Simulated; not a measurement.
Starting geometry of a relaxation of a model of amorphous Si$_{30}$N$_{42}$Be$_{3}$, as a machine-learned potential (CHGNet) left it. It is a model cell: composition and starting density were chosen by hand, and all elements were melted together.

```
BeN14Si10
1.0
    9.37185     0.00000     0.00000
    0.00000     9.37185     0.00000
    0.00000     0.00000     9.37185
Si N Be
30 42 3
Direct
  0.23006   0.04351   0.06623
  0.09416   0.97701   0.38397
  0.31841   0.79818   0.87299
  0.88922   0.73265   0.35660
  0.81361   0.02846   0.06764
  0.98674   0.07662   0.87872
  0.86528   0.94629   0.60814
  0.52161   0.27491   0.76103
  0.77856   0.47752   0.75835
  0.44075   0.22804   0.22458
  0.53122   0.68098   0.65307
  0.00247   0.22520   0.59490
  0.24434   0.28884   0.93708
  0.41307   0.90936   0.37844
  0.05271   0.81524   0.08134
  0.71974   0.49026   0.45305
  0.89623   0.23092   0.32732
  0.18048   0.40200   0.35876
  0.00469   0.48717   0.57077
  0.07055   0.58083   0.87231
  0.60468   0.97405   0.66241
  0.68536   0.00199   0.34593
  0.40132   0.56540   0.37389
  0.71025   0.30750   0.01113
  0.60076   0.70681   0.23777
  0.22769   0.66047   0.59204
  0.51436   0.05629   0.97141
  0.82602   0.60284   0.06144
  0.97974   0.34730   0.07587
  0.65589   0.79793   0.90831
  0.80839   0.08776   0.23835
  0.36445   0.94155   0.98923
  0.42616   0.75192   0.28100
  0.96780   0.85842   0.47085
  0.30055   0.20495   0.10588
  0.36156   0.37846   0.31499
  0.68102   0.57006   0.62902
  0.04123   0.33163   0.24716
  0.10566   0.41642   0.96067
  0.72011   0.81976   0.32573
  0.52245   0.30079   0.58574
  0.25911   0.96603   0.45157
  0.49437   0.86182   0.56033
  0.94571   0.69796   0.17542
  0.12881   0.94714   0.19408
  0.73822   0.86442   0.73467
  0.35846   0.34362   0.80985
  0.49590   0.73257   0.83075
  0.87375   0.19499   0.98312
  0.15155   0.12603   0.91784
  0.20501   0.59235   0.40337
  0.90161   0.36943   0.66901
  0.66370   0.68233   0.06049
  0.89373   0.56905   0.44222
  0.87995   0.59170   0.88150
  0.56593   0.21697   0.07739
  0.65836   0.95389   0.00994
  0.81400   0.42487   0.10579
  0.39651   0.57529   0.58085
  0.00050   0.12870   0.43667
  0.16654   0.71831   0.96520
  0.12907   0.34975   0.53056
  0.53108   0.09000   0.78823
  0.75962   0.31603   0.41105
  0.09408   0.58870   0.69114
  0.66174   0.36783   0.84878
  0.24798   0.81122   0.70283
  0.94259   0.92893   0.98104
  0.71578   0.04877   0.52970
  0.59039   0.55333   0.33871
  0.96645   0.07394   0.70046
  0.50730   0.06214   0.31470
  0.32134   0.91923   0.60168
  0.65175   0.22750   0.51228
  0.38755   0.39792   0.62905
```

Method: PBE, scalar-relativistic without spin-orbit coupling (plane waves to 420 eV, PAW). Sampling: the zone centre alone; Fermi-Dirac width 0.02 eV; no spin polarisation. The cell may change its shape at fixed volume.

Cut-offs for bonds: Si-Si 2.60 Å, Si-N 2.12 Å, Si-Be 2.28 Å, N-N 1.70 Å, N-Be 2.00 Å, Be-Be 2.11 Å. Two cations that share two anions don't count as bonded, nor two that share one unless they lie closer than Si-Si 2.38 Å, Si-Be 2.21 Å, Be-Be 2.05 Å.

### Question
What does the relaxation do?

### Answer
The energy falls by 19 meV/atom in 11 steps, and the largest force component goes from 0.87 to 0.021 eV/Å. The calculation finished and met its thresholds. Stress components of up to 0.7 GPa stay. Mean coordination at one set of cut-offs (metal atoms count anions alone where O, N, F or Cl are present): Si 4.03 to 4.03, N 3.10 to 3.10, Be 3.00 to 3.00.

### Question
Which 12 atoms move most, and how (Å, apart from the cell's own change and a common shift)?

### Answer

```
atom     dx     dy     dz
----  -----  -----  -----
N48    0.09   0.09  -0.06
N38   -0.01  -0.12  -0.05
N35    0.11  -0.01  -0.02
Si30   0.09  -0.05  -0.03
N46    0.06   0.03  -0.08
N31    0.04  -0.09   0.02
N39   -0.09  -0.01  -0.03
N50   -0.01   0.01   0.09
N47   -0.03   0.06   0.05
Si19  -0.03   0.06  -0.05
N68    0.05  -0.05  -0.06
N34    0.04  -0.02  -0.08
```
